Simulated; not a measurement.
Migration barriers: C vacancy in 3C silicon carbide, neutral cell

Consider C vacancy in 3C silicon carbide, neutral cell. Level of theory: PBE, PAW (plane waves to 420 eV).

Settings: 64 host sites, the relaxed PBE lattice, a 2×2×2 k-point mesh shifted by half a step, smearing 0.01 eV, spin-restricted, no image-charge correction. No zero-point or tunnelling terms. The charge state is imposed; whether it is stable for some Fermi level was not computed. Forms of the defect that were not tried may lie lower.

Barriers: single points on a 3×3×3 k-point mesh shifted by half a step at the bands' geometries.

```json
[
 {"Route": "one C atom jumps into the vacancy from a nearby C site", "Start site over the lowest site run (eV)": "0.00", "Hop (Å)": "3.18", "Forward barrier (eV)": "3.70", "Backward barrier (eV)": "3.70", "Neighbours at the start": "2 Si at 1.88, 2 Si at 1.89 Å", "Neighbours at the saddle": "Si at 1.81, 2 Si at 2.11, 2 Si at 2.23 Å", "Saddle order": "not checked, on a symmetry element", "Forward, on the band's own sampling (eV)": "3.73"}
]
```

Paths come from CI-NEB runs.  A band can be held on a symmetry element, so unchecked saddle points there may be too high.
